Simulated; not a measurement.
Short convergence ladders for AuZn (P4mm, 2 atoms in the cell)

```
CELL_PARAMETERS angstrom
      3.14055     0.00000     0.00000
      0.00000     3.14055     0.00000
      0.00000     0.00000     3.14055
ATOMIC_POSITIONS crystal
  Zn 0.50000 0.50000 0.51592
  Au 0.00000 0.00000 0.00000
```

Base method: PBE (plane waves, PAW).

Base settings: basis.ecutwfc = 420 eV; kpoints.mp_grid.grid = 11 11 11; hamiltonian.xc = pbe; hamiltonian.pseudopotentials = {kind: paw} (the program's default PAW files); scf.occupations.method = fermi_dirac; scf.occupations.width = 0.1 eV.

The count of work is k-points × plane waves × bands × iterations; it is no time. 

**The width of Fermi-Dirac smearing**

In this ladder: kpoints.mp_grid.grid = 18 18 18.

Narrow widths need finer meshes than wide ones, so the last steps can hold mesh noise.

Only quantities that move along the ladder and can be compared are tabulated; pressure and forces are left out, as mesh noise rules them at narrow widths.

| scf.occupations.width | free energy less the last step's (meV/atom) | energy extrapolated to zero width less the last step's (meV/atom) |
|---|---|---|
| 1 eV | -466.49 | 86.64 |
| 0.5 eV | -99.73 | 4.86 |
| 0.3 eV | -34.27 | 0.68 |
| 0.2 eV | -14.51 | 0.35 |
| 0.1 eV | -2.79 | 0.22 |
| 0.05 eV | 0.00 | 0.00 |

Widest scf.occupations.width that holds the energy extrapolated to zero width within 1 meV/atom of the last step, with all finer ones: 0.3 eV; the step before is off by 4.9 meV/atom.

Widest scf.occupations.width that holds the free energy within 5 meV/atom: not settled: the last two steps still differ by 2.8 meV/atom, over half the tolerance, so the ladder does not show it.

The extrapolation to zero width removes most of the smearing's effect on the energy.

**The width of Methfessel-Paxton smearing**

In this ladder: kpoints.mp_grid.grid = 18 18 18; scf.occupations.method = methfessel_paxton.

Narrow widths need finer meshes than wide ones, so the last steps can hold mesh noise.

Only quantities that move along the ladder and can be compared are tabulated; pressure and forces are left out, as mesh noise rules them at narrow widths.

| scf.occupations.width | free energy less the last step's (meV/atom) |
|---|---|
| 1 eV | 1.31 |
| 0.5 eV | 0.44 |
| 0.3 eV | 0.41 |
| 0.2 eV | 0.30 |
| 0.1 eV | 0.04 |
| 0.05 eV | 0.00 |

Widest scf.occupations.width that holds the free energy within 1 meV/atom of the last step, with all finer ones: 0.5 eV; the step before is off by 1.3 meV/atom.

**The mesh under tetrahedron occupations**

In this ladder: scf.occupations.method = tetrahedron; scf.occupations.width = default.

Only quantities that move along the ladder and can be compared are tabulated.

| kpoints.mp_grid.grid | free energy less the last step's (meV/atom) | pressure (GPa) | count of work / last |
|---|---|---|---|
| 5 5 5 | -1.43 | 5.53 | 0.015 |
| 6 6 6 | -7.04 | 5.27 | 0.034 |
| 7 7 7 | -3.05 | 5.72 | 0.034 |
| 8 8 8 | -1.55 | 5.66 | 0.063 |
| 10 10 10 | -1.34 | 5.76 | 0.11 |
| 13 13 13 | -0.04 | 5.81 | 0.17 |
| 16 16 16 | -0.02 | 5.81 | 0.34 |
| 20 20 20 | 0.05 | 5.82 | 0.61 |
| 24 24 24 | 0.00 | 5.83 | 1.0 |

Coarsest kpoints.mp_grid.grid that holds the free energy within 1 meV/atom of the last step, with all finer ones: 13 13 13, at 0.17 of the last step's count of work; the step before is off by 1.3 meV/atom.

Coarsest kpoints.mp_grid.grid that holds the pressure within 0.5 GPa of the last step, with all finer ones: 7 7 7, at 0.034 of the last step's count of work; the step before is off by 0.57 GPa.

On the base run: the starting cell has typed, rounded lattice constants, without a prior relaxation at this level. Its lattice was rescaled by up to half a per cent. One atom was moved a little off its site on purpose. In the base run, with a pressure of about 6 GPa the cell is away from its equilibrium volume at this level. The program's pressure includes its estimate of the finite-basis (Pulay) stress.

Left out of this page: 4 runs of the series outside the window shown, repeating another row's setting, or not comparable.

Keys are those of the program.
